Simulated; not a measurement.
What uniaxial strain ε_yy = −0.27 % does to HgSe

The parent structure is HgSe in the zinc blende structure (space group F-43m, No. 216; a = 6.1332 Å). Axes: x, y, z lie along the cube axes.

Now apply this change: the cell is compressed by 0.27 % along y with no lateral relaxation, atoms relaxed at fixed cell.

The values are results of PBEsol/PAW, no SOC, earlier PAW set, not measurements. Settings: 9×9×9 k-points, 0.05 eV Fermi–Dirac smearing.

| quantity | base | changed | shift |
|---|---|---|---|
| volume per atom | 28.84 Å³ | 28.76 Å³ | -0.08 Å³ |
| space group | F-43m (No. 216) | I-4m2 (No. 119) | – |
| shortest interatomic distance | 2.656 Å | 2.653 Å | -0.0024 Å |
| energy relative to the base (free energy F) | 0 meV/atom | 0.0 meV/atom | 0.0 meV/atom |
| pressure (mean of the normal stresses, compression positive) | 0.0 GPa | 0.1 GPa | +0.1 GPa |
| band gap (on the sampled k-points) | zero | about 0.01 eV, at Γ | about +0.01 eV |
| stress (xx, yy, zz, yz, xz, xy; compression positive) (rough) | – | (0.1, 0.2, 0.1, 0.0, 0.0, 0.0) GPa | – |

Cost of the whole job for the changed cell (relaxation, final SCF and bands): around 18 core-seconds (rough).

With next to no gap, meshes like the base's 9×9×9 leave anisotropic stresses uncertain by several tenths of a GPa, and small strain energies with them. Spin-orbit coupling, missing from the scalar runs, can matter with Hg. Stability against distortions was not tested. The final runs are not spin-polarised. HgSe is known as a semimetal with an inverted band order, so the base's zero gap is not in itself a sign of the functional's error. The strained cell's gap is smaller than the smearing and may close at k-points that were not sampled.
